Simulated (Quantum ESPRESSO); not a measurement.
Output of a Quantum ESPRESSO run (abridged):

```
     G-vector sticks info
     --------------------
     sticks:   dense  smooth     PW     G-vecs:    dense   smooth      PW
     Sum        1615    1285    361                81647    58497    8797

     bravais-lattice index     =            4
     lattice parameter (alat)  =      10.7905  a.u.
     unit-cell volume          =    1709.0666 (a.u.)^3
     number of atoms/cell      =           28
     number of atomic types    =            3
     number of electrons       =       128.00
     number of Kohn-Sham states=           66
     kinetic-energy cutoff     =      40.0000  Ry
     charge density cutoff     =     200.0000  Ry
     scf convergence threshold =      1.0E-08
     mixing beta               =       0.7000
     number of iterations used =            8  plain     mixing
     Exchange-correlation= SLA  PZ   NOGX NOGC
                           (   1   1   0   0   0   0   0)

     crystal axes: (cart. coord. in units of alat)
               a(1) = (   1.000000   0.000000   0.000000 )
               a(2) = (  -0.500000   0.866025   0.000000 )
               a(3) = (   0.000000   0.000000   1.570743 )

     reciprocal axes: (cart. coord. in units 2 pi/alat)
               b(1) = (  1.000000  0.577350 -0.000000 )
               b(2) = (  0.000000  1.154701  0.000000 )
               b(3) = (  0.000000 -0.000000  0.636641 )

     ./al_lda_v1.uspp.F.UPF
     Pseudo is Ultrasoft + core correction, Zval =  3.0
     Using radial grid of  893 points,  3 beta functions with:
     Q(r) pseudized with  8 coefficients,  rinner =    0.900   0.900   0.900
                                                       0.900   0.900

     ./h_lda_v1.4.uspp.F.UPF
     Pseudo is Ultrasoft, Zval =  1.0
     Using radial grid of  615 points,  2 beta functions with:
     Q(r) pseudized with  8 coefficients,  rinner =    0.700

     ./o_lda_v1.2.uspp.F.UPF
     Pseudo is Ultrasoft + core correction, Zval =  6.0
     Using radial grid of  737 points,  5 beta functions with:
     Q(r) pseudized with  8 coefficients,  rinner =    0.900   0.900   0.900
                                                       0.900   0.900

     atomic species   valence    mass     pseudopotential
     Al                3.00    26.98150     Al( 1.00)
     H                 1.00     1.00800     H ( 1.00)
     O                 6.00    15.99900     O ( 1.00)

     12 Sym. Ops. (no inversion) found ( 6 have fractional translation)

   Cartesian axes

     site n.     atom                  positions (alat units)
         1        Al     tau(   1) = (   0.0000000   0.2870095   0.5745463  )
         2        Al     tau(   2) = (   0.7514425   0.1435047   1.3599178  )
         3        Al     tau(   3) = (   0.2514425   0.7225207   0.5745463  )
         4        Al     tau(   4) = (   0.5000000   0.5790159   1.3599178  )
         5        Al     tau(   5) = (  -0.2514425   0.7225207   0.5745463  )
         6        Al     tau(   6) = (   0.2485575   0.1435047   1.3599178  )
   [... 17 lines left out ...]
        24        O      tau(  24) = (  -0.2510750   0.7223085   1.1979270  )
        25        O      tau(  25) = (   0.2489250   0.1437169   0.4125556  )
        26        O      tau(  26) = (   0.0000000   0.2874338   1.1979270  )
        27        O      tau(  27) = (   0.0000000   0.5773503   0.4003352  )
        28        O      tau(  28) = (   0.5000000   0.2886751   1.1857067  )

     number of k points=    24
                       cart. coord. in units 2pi/alat
        k(    1) = (   0.0000000   0.0000000   0.0000000), wk =   0.0102041
        k(    2) = (   0.0000000   0.0000000   0.1591604), wk =   0.0204082
        k(    3) = (   0.0000000   0.0000000  -0.3183207), wk =   0.0102041
   [... 21 lines left out ...]

     Dense  grid:    81647 G-vectors     FFT dimensions: (  50,  50,  80)

     Smooth grid:    58497 G-vectors     FFT dimensions: (  45,  45,  72)

     Initial potential from superposition of free atoms

     starting charge     127.9780, renormalised to     128.0000

     Self-consistent Calculation

     iteration #  1     ecut=    40.00 Ry     beta= 0.70
     Davidson diagonalization with overlap
     ethr =  1.00E-02,  avg # of iterations =  2.0

     total energy              =    -586.45701411 Ry
     estimated scf accuracy    <       5.67213672 Ry

     iteration #  2     ecut=    40.00 Ry     beta= 0.70
     Davidson diagonalization with overlap
     ethr =  4.43E-03,  avg # of iterations =  2.2

     total energy              =    -588.34909454 Ry
     estimated scf accuracy    <       4.09781859 Ry

     iteration #  3     ecut=    40.00 Ry     beta= 0.70
     Davidson diagonalization with overlap
     ethr =  3.20E-03,  avg # of iterations =  2.0

     total energy              =    -588.92291015 Ry
     estimated scf accuracy    <       0.06476876 Ry

   [... 7 blocks of this kind left out ...]

     iteration # 11     ecut=    40.00 Ry     beta= 0.70
     Davidson diagonalization with overlap
     ethr =  1.09E-09,  avg # of iterations =  2.0

     total energy              =    -588.95699522 Ry
     estimated scf accuracy    <       0.00000009 Ry

     iteration # 12     ecut=    40.00 Ry     beta= 0.70
     Davidson diagonalization with overlap
     ethr =  7.33E-11,  avg # of iterations =  2.0

     End of self-consistent calculation

          k = 0.0000 0.0000 0.0000 (  7295 PWs)   bands (ev):

   -13.1198 -12.8243 -12.1220 -11.9283 -11.3928 -10.9244 -10.6162 -10.6162
   -10.5297 -10.5297 -10.3799 -10.0574  -9.6581  -9.6581  -9.5533  -9.5533
    -1.5749  -1.4695  -1.0295  -0.2390  -0.2390  -0.0894   0.0792   0.0792
     0.7626   1.0178   1.0178   1.1440   1.2470   1.2470   1.5478   1.7003
     2.8057   2.8057   2.8882   2.8882   3.3135   3.5772   3.5772   3.7702
     3.9890   3.9890   4.0657   4.1370   4.2178   4.2178   4.2877   4.2877
     4.3963   4.5894   4.5894   4.6807   4.6807   4.9722   5.0490   5.0490
     5.0774   5.0774   5.3755   5.8920   6.0476   6.0476   6.3444   6.3444
    10.5748  12.4197

          k = 0.0000 0.0000 0.1592 (  7294 PWs)   bands (ev):

   -13.0825 -12.8749 -12.1042 -11.9773 -11.2922 -10.9725 -10.6045 -10.6045
   -10.5436 -10.5436 -10.3389 -10.1109  -9.6417  -9.6417  -9.5677  -9.5677
    -1.5129  -1.4460  -0.9339  -0.2842  -0.1753  -0.1753   0.0663   0.0663
     0.6053   0.8532   0.9579   0.9579   1.1427   1.1427   1.8399   2.0145
     2.9681   2.9681   2.9684   2.9684   3.2788   3.5276   3.5276   3.6127
     3.9052   3.9052   4.1007   4.2997   4.2997   4.3210   4.3210   4.3248
     4.3725   4.5679   4.5679   4.6283   4.6283   5.0515   5.0515   5.0542
     5.0590   5.0590   5.3297   5.6136   6.0694   6.0694   6.2766   6.2766
    10.8647  12.1888

   [... 22 blocks of this kind left out ...]

     highest occupied, lowest unoccupied level (ev):     6.3444   10.5748

!    total energy              =    -588.95699525 Ry
     estimated scf accuracy    <          1.1E-09 Ry

     The total energy is the sum of the following terms:
     one-electron contribution =    -136.10803579 Ry
     hartree contribution      =     152.91909892 Ry
     xc contribution           =    -161.16314389 Ry
     ewald contribution        =    -444.60491449 Ry

     convergence has been achieved in  12 iterations

     Forces acting on atoms (cartesian axes, Ry/au):

     atom    1 type  1   force =     0.00000000   -0.00555194   -0.00463498
     atom    2 type  1   force =     0.00480812   -0.00277597   -0.00463498
     atom    3 type  1   force =     0.00480812    0.00277597   -0.00463498
     atom    4 type  1   force =    -0.00000000    0.00555194   -0.00463498
     atom    5 type  1   force =    -0.00480812    0.00277597   -0.00463498
     atom    6 type  1   force =    -0.00480812   -0.00277597   -0.00463498
   [... 17 lines left out ...]
     atom   24 type  3   force =    -0.00299422    0.00172871    0.01209625
     atom   25 type  3   force =    -0.00299422   -0.00172871    0.01209625
     atom   26 type  3   force =     0.00000000   -0.00345742    0.01209625
     atom   27 type  3   force =     0.00000000    0.00000000    0.00733671
     atom   28 type  3   force =     0.00000000   -0.00000000    0.00733671

     Total force =     0.065215     Total SCF correction =     0.000022

          total   stress  (Ry/bohr**3)                   (kbar)     P=     -170.75
  -0.00119368  -0.00000000   0.00000000         -175.60       -0.00        0.00
  -0.00000000  -0.00119368   0.00000000           -0.00     -175.60        0.00
   0.00000000   0.00000000  -0.00109492            0.00        0.00     -161.07

   JOB DONE.
```

**Question.** Write an input that gives this output.

**Answer.** Other spellings and defaults could give the same log, and not every line can be read from it. The input that was run (DFT, LDA (PZ), plane waves, GBRV 1.5 ultrasoft (LDA) pseudopotentials):

```fortran
&CONTROL
  calculation = 'scf'
  prefix = 'Al5HO8'
  outdir = './tmp/'
  pseudo_dir = './'
  tprnfor = .true.
  tstress = .true.
/
&SYSTEM
  ibrav = 4
  celldm(1) = 10.7904880724
  celldm(3) = 1.570742861629
  nat = 28
  ntyp = 3
  ecutwfc = 40
  ecutrho = 200
  occupations = 'fixed'
  nbnd = 66
/
&ELECTRONS
  conv_thr = 1.0d-8
/
ATOMIC_SPECIES
Al    26.9815  al_lda_v1.uspp.F.UPF
H      1.0080  h_lda_v1.4.uspp.F.UPF
O     15.9990  o_lda_v1.2.uspp.F.UPF
ATOMIC_POSITIONS {angstrom}
Al    0.0000000000    1.6388471960    3.2807056930
Al    4.2907970778    0.8194235980    7.7652396930
Al    1.4357568866    4.1256510708    3.2807056930
Al    2.8550401912    3.3062274728    7.7652396930
Al   -1.4357568866    4.1256510708    3.2807056930
Al    1.4192833046    0.8194235980    7.7652396930
Al    2.8550401912    1.6483582229    1.4204312992
Al    0.0000000000    3.2967164459    5.9049652992
Al    0.0000000000    3.2967164459    0.4315018615
Al    2.8550401912    1.6483582229    4.9160358615
H     0.0000000000    0.0000000000    0.8709861935
H     0.0000000000    0.0000000000    5.3555201935
O     0.0000000000    0.0000000000    8.8349804334
O     0.0000000000    0.0000000000    4.3504464334
O     2.8550401912    0.1428632072    0.0096865934
O     1.3037969289    2.5439689380    4.4942205934
O     4.1588371201    2.4011057308    0.0096865934
O     0.0000000000    4.8022114616    4.4942205934
O     1.5512432623    2.4011057308    0.0096865934
O    -1.3037969289    2.5439689380    4.4942205934
O     4.2886986232    0.8206351413    2.3557257102
O     1.4336584320    4.1244395275    6.8402597102
O     2.8550401912    3.3038043862    2.3557257102
O    -1.4336584320    4.1244395275    6.8402597102
O     1.4213817592    0.8206351413    2.3557257102
O     0.0000000000    1.6412702826    6.8402597102
O     0.0000000000    3.2967164459    2.2859463612
O     2.8550401912    1.6483582229    6.7704803612
K_POINTS {automatic}
7 7 4  0 0 0
```

The starting cell comes from a database of computed structures (which also holds hypothetical and non-ambient phases and stackings), without a prior relaxation at this level. Its lattice was rescaled by a random factor within 2.5 % of one. With a pressure of about -17 GPa the cell is away from its equilibrium volume at this level.
